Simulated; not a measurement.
**Worked example: self-consistent single point of K₂CuCl₂F₂ (I4/mmm, 7 atoms in the cell) in the unnamed code**

Level of theory: PBEsol, PAW files made with PBE (plane waves; the unnamed code).

Input as run:

Unnamed-code input:
```yaml
crystal:
  lattice:
    - [-2.51988500, 2.51988500, 6.36761000]
    - [2.51988500, -2.51988500, 6.36761000]
    - [2.51988500, 2.51988500, -6.36761000]
  atoms:
    - { symbol: K, position_ang: [-0.00000000, 0.00000000, 8.29241115] }
    - { symbol: K, position_ang: [-0.00000000, 0.00000000, 4.44280885] }
    - { symbol: Cu, position_ang: [0.00000000, 0.00000000, 0.00000000], spin: 1.0 }
    - { symbol: Cl, position_ang: [0.00000000, 2.51988500, 0.00000000] }
    - { symbol: Cl, position_ang: [2.51988500, 0.00000000, 0.00000000] }
    - { symbol: F, position_ang: [0.00000000, -0.00000000, 10.81564029] }
    - { symbol: F, position_ang: [-0.00000000, 0.00000000, 1.91957971] }
kpoints:
  mp_grid:
    grid: [6, 6, 6]
    shift: [0.5, 0.5, 0.5]
hamiltonian:
  xc: pbesol
  pseudopotentials:
    paw: { folder: ./paw }
    kind: paw
magnetization:
  spin_polarized: true
scf:
  occupations:
    method: methfessel_paxton
    width: 0.272
output:
  forces: true
  eigenvalues: true
  stress: true
```

Output (repeated stretches shortened):

```
WARN basis.ecutwfc = 420 eV, the default
WARN dft: RAYON_NUM_THREADS=1 ignored (pool sized by the plan → 1); use --threads N
basis.fft_grid_basis auto: the FFT boxes are laid along the combinations [[1, 0, 1], [0, 1, 1], [0, 0, 1]] of the cell's own vectors, 5.040, 5.040 and 7.297 Å …
Pseudopotentials: kind: paw
Pseudopotential: K, paw, valence charge 9
Pseudopotential: Cu, paw, valence charge 19
Pseudopotential: Cl, paw, valence charge 7
Pseudopotential: F, paw, valence charge 7
Crystal: 7 atoms, lattice volume = 161.733 Å³
Basis set: ecut = 420 eV, 3169 PW (Γ), FFT grids on a1+a3, a2+a3, a3, exchange–correlation on 72×72×100 points (8 copies of the dense FFT grid, shifted against one another)
Bands: 40, of which v1, the nominal top of the filled ones, is band 33 counted from 1 (32 counted from 0)
Symmetry: 16 space group operations
Space group: I4/mmm (ITA 139), of the structure as read, at distance tolerance 5.4e-5 Å
Magnetic group: BNS 139.531 (UNI 1191), of the structure as read, at distance tolerance 5.4e-5 Å
k-points: 28 of 216
PAW frozen core: K, regenerated for the run's functional, and the local potential with it
PAW frozen core: Cu, regenerated for the run's functional, and the local potential with it
PAW frozen core: Cl, regenerated for the run's functional, and the local potential with it
PAW frozen core: F, regenerated for the run's functional, and the local potential with it
Initial density: superposition of atomic densities (chi_scale 0.1, normalization cell, long waves kept (reshape's long-wave potential 0.01 eV rms))
Starting moments: Σ|m| = 1 μB on 1 of 7 sites
Initial wavefunctions: pseudopotential atomic-orbital guess
Eigensolver: davidson
Functional: x = pbesol(κ = 0.804, μ = 0.12345679012345678), c = pbesol(β = 0.046)
SCF iter   1: F=—  HF=-13360.776309 eV  |F-HF|=—  |Δ(HF+E_count)|=         —  Δρ=1.27e-1 (↑9.07e-2 ↓1.27e-1)  dr2=6.34e1  dr2_m=2.26e0  M=0.151 μB ∫|m|=0.180 μB  β_m=0.30  ethr=3.10e-3  ⟨swp⟩=9.2  Hψ=10611  notcnv=0
all-band conjugate gradients solve this SCF's bands
preconditioner: auto → Kerker (q_TF=auto, 2.344 Å⁻¹)
spin=Collinear: Kerker preconditioning applied to the charge; magnetization (m = ρ↑ − ρ↓) channel mixes plain (no charge-response kernel on spin).
SCF iter   2: F=—  HF=-13351.285441 eV  |F-HF|=—  |Δ(HF+E_count)|=    9.49e0  S|Δr|=    0.00e0  Δρ=3.12e-2 (↑3.12e-2 ↓2.46e-2)  dr2=4.60e0  dr2_m=1.88e-1  M=0.567 μB ∫|m|=0.577 μB  β_m=0.30  ethr=3.10e-3  ⟨swp⟩=4.0  Hψ=6155  notcnv=0  defer=136
spin-set hold released at iteration 2 (site moments show no strong build)
   [... lines left out ...]
SCF iter  14: F=—  HF=-13349.874138 eV  |F-HF|=—  |Δ(HF+E_count)|=   3.55e-6  S|Δr|=    0.00e0  Δρ=3.92e-5 (↑2.16e-5 ↓3.92e-5)  dr2=4.65e-6  dr2_m=2.56e-7  M=0.990 μB ∫|m|=1.036 μB  β_m=0.73  ethr=2.68e-8  ⟨swp⟩=2.0  Hψ=3957  notcnv=0  defer=137
SCF iter  15: F=—  HF=-13349.874141 eV  |F-HF|=—  |Δ(HF+E_count)|=   2.22e-6  S|Δr|=    0.00e0  Δρ=7.21e-6 (↑6.15e-6 ↓7.21e-6)  dr2=5.26e-7  dr2_m=8.54e-9  M=0.991 μB ∫|m|=1.036 μB  β_m=0.86  ethr=7.16e-9  ⟨swp⟩=2.0  Hψ=2971  notcnv=0  defer=137
SCF iter  16: F=—  HF=-13349.874141 eV  |F-HF|=—  |Δ(HF+E_count)|=   9.21e-7  S|Δr|=    0.00e0  Δρ=4.05e-6 (↑2.10e-6 ↓4.05e-6)  dr2=1.02e-7  dr2_m=3.81e-9  M=0.991 μB ∫|m|=1.036 μB  β_m=0.93  ethr=8.09e-10  ⟨swp⟩=2.0  Hψ=3303  notcnv=0  defer=137
SCF iter  17: F=-13349.874142 eV  HF=-13349.874142 eV  |F-HF|=4.39e-9  |Δ(HF+E_count)|=   1.28e-7  S|Δr|=    0.00e0  Δρ=1.42e-6 (↑8.97e-7 ↓1.42e-6)  dr2=1.27e-8  dr2_m=3.46e-10  M=0.991 μB ∫|m|=1.036 μB  ethr=1.54e-10  ⟨swp⟩=15.3  Hψ=12185  notcnv=0
SCF 1 converged in 17 iterations: F = -13349.874142 eV  dr2 = 1.27e-8
Stability not checked (fill_not_monotonic)
SCF converged after 17 iterations
Magnetization: 0.9905 μB (32.9953 up, 32.0047 down)
Absolute magnetization: 1.0340 μB (∫|ρ↑−ρ↓|, with the PAW one-centre terms)
Spin contamination: 0.0018 ħ² per cell (⟨S²⟩ above its minimum at these occupations)
Per-site moments (μB) at R_I (Å): [(0.0011640749695732188, 1.0408320202499999), (0.001164074969573282, 1.04083202025), (0.6166022148154736, 0.7918266303749996), (0.09358684093235127, 1.0394525625), (0.09358684093235203, 1.0394525625), [...]
Free energy (F): -13349.874142 eV
Harris-Foulkes:  -13349.874142 eV  (|F-HF|=4.39e-9)
Internal energy: -13349.882650 eV  (E = F + TS)
E sigma→0 (E₀):  -13349.876269 eV
Entropy (-TS):   0.008508 eV (1.215 meV/atom)
Fermi energy:    3.054017 eV
Step filling:    the computed levels leave a gap of 0.0397 eV = 0.1 smearing widths
--- Per-component energies (eV) ---
  E_band       = -932.426879
  E_kinetic    = 1461.953336
  E_local      = -10650.058234  (includes V_loc(G=0)·N_el)
  E_nonlocal   = 1156.317238
  E_hartree    = 4441.440819
  E_xc         = -698.798169
  E_vxc        = -842.695767  (∫ρ·V_xc dr)
  E_paw        = -4977.014538  (= ΣΔE_a)
  E_vpaw       = -940.820817  (= ΣTr[D̂ρ^β])
  E_aug_tail   = 0.002619  (compensation charges beyond the density's cutoff)
  E_ewald      = -4084.389444
  E_core_change = 0.663723  (= ΣΔE_core)
  E_smearing   = 0.008508  (= −TS)
  E_closure    = 0.000000  (closes the sum)
  Σ components = -13349.874142   (vs F -13349.874142, Δ=0.00e0)
--- Forces (eV/Å), atoms counted from 1 ---
  atom   1  K     -0.00000000    -0.00000000    -0.00306053
  atom   2  K      0.00000000     0.00000000     0.00306053
   [... lines left out ...]
--- Stress (GPa, compression-positive) ---
       -1.705903      -0.000000       0.000000
       -0.000000      -1.705903      -0.000000
        0.000000      -0.000000      -2.421141
  P = ⅓ Tr σ = -1.9443 GPa (-19.443 kbar)
  The stress holds the Pulay correction. Without it, at fixed plane waves, as pw.x and ABINIT print it: P = -2.0517 GPa
--- Band table (eV; the first three rows and the last of 56) ---
  k-point 0 ↑: bands = ["-109.1367", "-66.9615", "-66.4918", "-66.4918", "-25.6839", "-25.6683", "-18.4377", "-18.3571", "-11.4435", "-10.9867", "-9.2932", "-9.2729", "-9.2580", "-9.2198", "-9.1581", "-9.1497", "-2.0702", "-1.2400", "-0.9019", [...]
  k-point 1 ↑: bands = ["-109.1367", "-66.9615", "-66.4918", "-66.4918", "-25.6811", "-25.6697", "-18.4360", "-18.3566", "-11.2917", "-11.1378", "-9.3209", "-9.2886", "-9.2494", "-9.1643", "-9.1638", "-9.1538", "-2.2807", "-1.6171", "-0.8448", [...]
  k-point 2 ↑: bands = ["-109.1367", "-66.9615", "-66.4918", "-66.4918", "-25.6798", "-25.6703", "-18.4350", "-18.3562", "-11.2120", "-11.2078", "-9.3138", "-9.2969", "-9.2492", "-9.1813", "-9.1619", "-9.1403", "-2.4694", "-1.7333", "-0.8047", [...]
  k-point 27 ↓: bands = ["-108.3339", "-65.9298", "-65.8364", "-65.8364", "-25.6761", "-25.6734", "-18.2967", "-18.2172", "-11.3490", "-10.8328", "-9.2892", "-9.2672", "-9.2329", "-9.2256", "-9.1817", "-9.1692", "-1.5998", "-0.8808", "-0.8241", [...]
```

The run converged in 17 iterations.

The starting cell comes from a database of computed structures (which also holds hypothetical and non-ambient phases and stackings), without a prior relaxation at this level. With one magnetic atom in the cell only a parallel order is possible. The unnamed code's pressure includes its estimate of the finite-basis (Pulay) stress.
